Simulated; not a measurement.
# What uniaxial strain ε_zz = −1.00 % does to Ag

Base system: Ag in the fcc (Cu type) structure (space group Fm-3m, No. 225; a = 4.148 Å; relaxed with 0.1 eV smearing). Axes: x, y, z lie along the cube axes.

The change: the cell is compressed by 1.00 % along z with no lateral relaxation; the atoms relax in the strained cell.

Calculations: PBE, scalar-relativistic without spin-orbit coupling. Γ-centred 27×27×27 mesh, Fermi–Dirac width 0.1 eV.

- Volume per atom = 17.67 Å³ (base 17.85 Å³)
- Space group = I4/mmm (No. 139) (base Fm-3m (No. 225))
- Shortest interatomic distance = 2.919 Å (base 2.933 Å)
- Energy relative to the base (free energy F) = +0.6 meV/atom
- Pressure (mean of the normal stresses, compression positive) = 0.9 GPa (base 0.0 GPa)
- Band gap = zero (base zero)
- Stress (xx, yy, zz, yz, xz, xy; compression positive) = (0.8, 0.8, 1.1, 0.0, 0.0, 0.0) GPa

Final structure:

```xyz
1
Lattice="0.0000 2.0742 2.0534 2.0742 0.0000 2.0534 2.0742 2.0742 0.0000" Properties=species:S:1:pos:R:3 pbc="T T T"
Ag     0.0000     0.0000     0.0000
```

Whether these cells are dynamically stable was not tested.
